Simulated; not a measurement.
## Fault energy of cubic Ru on sliding a {111} slip plane along <110>

Cell of 9 layers at fixed height, atoms free along the normal alone. Materials are held in the type named, stable or not.

These are PBE (plane waves to 420 eV, PAW) values and carry that method's errors. Scalar-relativistic, without spin–orbit coupling; the runs are not spin-polarised.

| slide (a/2<110>) | γ (mJ/m²) |
|---|---|
| 0.1 | 190 |
| 0.2 | 585 |
| 0.3 | 920 |
| 0.4 | 1110 |
